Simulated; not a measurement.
What Sn → Sb does to SnS

The parent structure is SnS in the GeS type structure (space group Pnma, No. 62; a = 10.912 Å, b = 3.953 Å, c = 4.112 Å).

It is then changed as follows: every Sn is replaced by Sb; the structure is relaxed again.

The values are results of PBEsol-D3(BJ), no spin-orbit coupling, not measurements. Γ-centred 5×13×11 mesh, Fermi–Dirac width 0.05 eV, for the changed cell.

```json
[
 {"quantity": "space group", "base": "Pnma (No. 62)", "changed": "Pnma (No. 62)", "shift": "–"},
 {"quantity": "shortest interatomic distance", "base": "2.611 Å", "changed": "2.634 Å", "shift": "+0.0222 Å"},
 {"quantity": "band gap", "base": "0.30 eV", "changed": "zero", "shift": "–"}
]
```

Final structure:

```yaml
crystal:
  lattice:
    - [11.09529, 0.00000, 0.00000]
    - [0.00000, 3.45769, 0.00000]
    - [0.00000, 0.00000, 4.40857]
  atoms:
    - { symbol: Sb, position: [0.62072, 0.75000, 0.60956] }
    - { symbol: Sb, position: [0.87928, 0.25000, 0.10956] }
    - { symbol: Sb, position: [0.37928, 0.25000, 0.39044] }
    - { symbol: Sb, position: [0.12072, 0.75000, 0.89044] }
    - { symbol: S, position: [0.35805, 0.75000, 0.90034] }
    - { symbol: S, position: [0.14195, 0.25000, 0.40034] }
    - { symbol: S, position: [0.64195, 0.25000, 0.09966] }
    - { symbol: S, position: [0.85805, 0.75000, 0.59966] }
```

Cost of the whole job for the changed cell (relaxation, final SCF and bands): around 14 core-minutes (rough).

Stability against distortions was not tested. As relaxed here, SbS is a hypothetical phase, not in the database extracts checked. The final runs are not spin-polarised. SbS changed shape or symmetry markedly on relaxing and may have left the parent's structure type.
